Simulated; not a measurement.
Consider a periodic stack without vacuum, MnP-type NiSi (1 0 0) on Si0.875Ge0.125, ordered (0 0 1), half a monolayer of S at both interfaces (film strained to the substrate, started from cuts of the bulks and a machine-learned relaxation; slabs Ge6Si48 and Ni30Si40S6, which can lie off the formulas): substrate slab Ge6Si48, film Ni30Si40S6, surface cells [[0, -1], [3, -1]] and [[0, -1], [5, -1]], film strained by -2.1 and -1.9 %, outermost planes Si/Si and Si/Si as cut, which need not be the usual terminations and can put a slab off its formula. Its start:

```yaml
crystal:
  lattice:
    - [5.49942, -0.00069, 0.10060]
    - [5.49723, 16.49867, 0.33454]
    - [-0.88955, 4.50051, 23.67375]
  atoms:
    - { symbol: Ge, position: [0.03081, 0.95952, 0.12721] }
    - { symbol: Ge, position: [0.71054, 0.29067, 0.12467] }
    - { symbol: Ge, position: [0.36614, 0.62167, 0.12639] }
    - { symbol: Si, position: [0.41456, 0.12199, 0.12555] }
    - { symbol: Si, position: [0.08189, 0.45171, 0.12573] }
    - { symbol: Si, position: [0.72664, 0.78315, 0.13140] }
    - { symbol: Si, position: [0.73884, 0.02312, 0.19003] }
    - { symbol: Si, position: [0.41397, 0.35288, 0.18809] }
    - { symbol: Si, position: [0.07248, 0.68513, 0.18968] }
    - { symbol: Si, position: [0.08663, 0.18868, 0.18188] }
    - { symbol: Si, position: [0.75103, 0.52045, 0.18125] }
    - { symbol: Si, position: [0.40283, 0.85583, 0.18443] }
    - { symbol: Si, position: [0.44311, 0.95654, 0.02176] }
    - { symbol: Si, position: [0.12647, 0.29315, 0.01476] }
    - { symbol: Si, position: [0.77840, 0.62350, 0.02159] }
    - { symbol: Si, position: [0.94068, 0.18370, 0.01086] }
    - { symbol: Si, position: [0.60391, 0.51457, 0.01308] }
    - { symbol: Si, position: [0.22151, 0.85224, 0.02183] }
    - { symbol: Si, position: [0.20770, 0.05817, 0.07052] }
    - { symbol: Si, position: [0.88370, 0.38832, 0.06835] }
    - { symbol: Si, position: [0.52560, 0.72302, 0.07184] }
    - { symbol: Si, position: [0.55053, 0.22186, 0.06008] }
    - { symbol: Si, position: [0.20960, 0.55215, 0.06191] }
    - { symbol: Si, position: [0.84976, 0.88408, 0.07155] }
    - { symbol: Ge, position: [0.12648, 0.88306, 0.35930] }
    - { symbol: Ge, position: [0.80619, 0.21502, 0.36108] }
    - { symbol: Ge, position: [0.46663, 0.55025, 0.35748] }
    - { symbol: Si, position: [0.48258, 0.05719, 0.36202] }
    - { symbol: Si, position: [0.15700, 0.38979, 0.35812] }
    - { symbol: Si, position: [0.81323, 0.72327, 0.36018] }
    - { symbol: Si, position: [0.82702, 0.95264, 0.42021] }
    - { symbol: Si, position: [0.49787, 0.28875, 0.41894] }
    - { symbol: Si, position: [0.16809, 0.62146, 0.41734] }
    - { symbol: Si, position: [0.17617, 0.12123, 0.42395] }
    - { symbol: Si, position: [0.84418, 0.45754, 0.41566] }
    - { symbol: Si, position: [0.49753, 0.78882, 0.41966] }
    - { symbol: Si, position: [0.58383, 0.92286, 0.24401] }
    - { symbol: Si, position: [0.26192, 0.25378, 0.24367] }
    - { symbol: Si, position: [0.92291, 0.58597, 0.24352] }
    - { symbol: Si, position: [0.94513, 0.08842, 0.24327] }
    - { symbol: Si, position: [0.61617, 0.41911, 0.24174] }
    - { symbol: Si, position: [0.26868, 0.75377, 0.24333] }
    - { symbol: Si, position: [0.28760, 0.98865, 0.30543] }
    - { symbol: Si, position: [0.96011, 0.31979, 0.30402] }
    - { symbol: Si, position: [0.62118, 0.65463, 0.30319] }
    - { symbol: Si, position: [0.62156, 0.15254, 0.29856] }
    - { symbol: Si, position: [0.28929, 0.48567, 0.29546] }
    - { symbol: Si, position: [0.94323, 0.82023, 0.29717] }
    - { symbol: Si, position: [0.56867, 0.88360, 0.47571] }
    - { symbol: Si, position: [0.23329, 0.22423, 0.47628] }
    - { symbol: Si, position: [0.91567, 0.55162, 0.47187] }
    - { symbol: Si, position: [0.15370, 0.98871, 0.46714] }
    - { symbol: Si, position: [0.81974, 0.32826, 0.46288] }
    - { symbol: Si, position: [0.48731, 0.65274, 0.47008] }
    - { symbol: Ni, position: [0.60002, 0.20967, 0.73401] }
    - { symbol: Ni, position: [0.41034, 0.40025, 0.72130] }
    - { symbol: Ni, position: [0.22247, 0.60075, 0.73171] }
    - { symbol: Ni, position: [0.01085, 0.79940, 0.73407] }
    - { symbol: Ni, position: [0.81619, 0.99728, 0.74406] }
    - { symbol: Ni, position: [0.71246, 0.21893, 0.62192] }
    - { symbol: Ni, position: [0.50336, 0.43499, 0.61206] }
    - { symbol: Ni, position: [0.30042, 0.63620, 0.62848] }
    - { symbol: Ni, position: [0.08135, 0.84324, 0.62033] }
    - { symbol: Ni, position: [0.90195, 0.03390, 0.63642] }
    - { symbol: Ni, position: [0.18333, 0.12677, 0.63748] }
    - { symbol: Ni, position: [0.97549, 0.32564, 0.62140] }
    - { symbol: Ni, position: [0.77368, 0.53827, 0.62318] }
    - { symbol: Ni, position: [0.55758, 0.74090, 0.62387] }
    - { symbol: Ni, position: [0.36765, 0.93213, 0.63357] }
    - { symbol: Ni, position: [0.33570, 0.10347, 0.74656] }
    - { symbol: Ni, position: [0.13444, 0.30772, 0.73330] }
    - { symbol: Ni, position: [0.95181, 0.49506, 0.73190] }
    - { symbol: Ni, position: [0.74827, 0.70035, 0.74057] }
    - { symbol: Ni, position: [0.55092, 0.89239, 0.74577] }
    - { symbol: Si, position: [0.98818, 0.21478, 0.69800] }
    - { symbol: Si, position: [0.79050, 0.41375, 0.68673] }
    - { symbol: Si, position: [0.60984, 0.61337, 0.69750] }
    - { symbol: Si, position: [0.38781, 0.81042, 0.69840] }
    - { symbol: Si, position: [0.20675, 0.00769, 0.70876] }
    - { symbol: Si, position: [0.30268, 0.23269, 0.57789] }
    - { symbol: Si, position: [0.08339, 0.46266, 0.56629] }
    - { symbol: Si, position: [0.89457, 0.65555, 0.58492] }
    - { symbol: Si, position: [0.67031, 0.85713, 0.57935] }
    - { symbol: Si, position: [0.49353, 0.04158, 0.59665] }
    - { symbol: Si, position: [0.58090, 0.11909, 0.67351] }
    - { symbol: Si, position: [0.37561, 0.32054, 0.65277] }
    - { symbol: Si, position: [0.18857, 0.52125, 0.65734] }
    - { symbol: Si, position: [0.96571, 0.72937, 0.66134] }
    - { symbol: Si, position: [0.77788, 0.92085, 0.66981] }
    - { symbol: Si, position: [0.92689, 0.13813, 0.55799] }
    - { symbol: Si, position: [0.66609, 0.33645, 0.55215] }
    - { symbol: Si, position: [0.43189, 0.56477, 0.55757] }
    - { symbol: Si, position: [0.30891, 0.73132, 0.54912] }
    - { symbol: Si, position: [0.02035, 0.97019, 0.55928] }
    - { symbol: Ni, position: [0.76069, 0.18271, 0.84262] }
    - { symbol: Ni, position: [0.55986, 0.38232, 0.86156] }
    - { symbol: Ni, position: [0.40892, 0.55867, 0.84019] }
    - { symbol: Ni, position: [0.22056, 0.75542, 0.85770] }
    - { symbol: Ni, position: [0.97331, 0.97580, 0.85032] }
    - { symbol: Ni, position: [0.23538, 0.07611, 0.85830] }
    - { symbol: Ni, position: [0.02680, 0.28722, 0.84547] }
    - { symbol: Ni, position: [0.87474, 0.45788, 0.84450] }
    - { symbol: Ni, position: [0.68392, 0.65779, 0.85139] }
    - { symbol: Ni, position: [0.47182, 0.86075, 0.85201] }
    - { symbol: Si, position: [0.04844, 0.17208, 0.91478] }
    - { symbol: Si, position: [0.92880, 0.34702, 0.92133] }
    - { symbol: Si, position: [0.72643, 0.53012, 0.91442] }
    - { symbol: Si, position: [0.59415, 0.70662, 0.93122] }
    - { symbol: Si, position: [0.15365, 0.96868, 0.93976] }
    - { symbol: Si, position: [0.34724, 0.19310, 0.80971] }
    - { symbol: Si, position: [0.22068, 0.38168, 0.80439] }
    - { symbol: Si, position: [0.98309, 0.57081, 0.80187] }
    - { symbol: Si, position: [0.80905, 0.77093, 0.81370] }
    - { symbol: Si, position: [0.55376, 0.98168, 0.81704] }
    - { symbol: Si, position: [0.64107, 0.07286, 0.88683] }
    - { symbol: Si, position: [0.44891, 0.26336, 0.89500] }
    - { symbol: Si, position: [0.22480, 0.47009, 0.90031] }
    - { symbol: Si, position: [0.09729, 0.63115, 0.88787] }
    - { symbol: Si, position: [0.89675, 0.85791, 0.88303] }
    - { symbol: Si, position: [0.94608, 0.09440, 0.78022] }
    - { symbol: Si, position: [0.74746, 0.30018, 0.77265] }
    - { symbol: Si, position: [0.56411, 0.47999, 0.77085] }
    - { symbol: Si, position: [0.36274, 0.68794, 0.77823] }
    - { symbol: Si, position: [0.16553, 0.88014, 0.78303] }
    - { symbol: S, position: [0.28934, 0.38491, 0.50394] }
    - { symbol: S, position: [0.94669, 0.73435, 0.50408] }
    - { symbol: S, position: [0.60744, 0.04846, 0.51181] }
    - { symbol: S, position: [0.19803, 0.69221, 0.95376] }
    - { symbol: S, position: [0.78463, 0.04190, 0.97501] }
    - { symbol: S, position: [0.62825, 0.83059, 0.94465] }
```

The start was prepared with a machine-learned potential and then 26 earlier steps of this PBE relaxation, and the result is one local minimum, with the in-plane cell held and forces under 0.04 eV/Å; the film can end far from its bulk form.

All values below come from PBE (plane waves to 420 eV, PAW). Spin–orbit coupling is left out; the runs are not spin-polarised; PBE gaps are too small against experiment. Its k-point mesh 5×2×1, Fermi–Dirac width 0.05 eV.

Task: Predict the relaxed period, the heights between the two slabs and the Si–Si contacts across the interfaces. The area is held at that of the start.

Result: 
```
Property                                                                                    Value
--------------------------------------------------------------------------------  ---------------
interface area                                                                            90.8 Å²
period                                                                                    23.69 Å
heights between the nearest atoms of the two slabs at the two interfaces          0.61 and 0.84 Å
Si–Si contacts across the interfaces within 1.22 times the sum of covalent radii  12, mean 2.43 Å
```
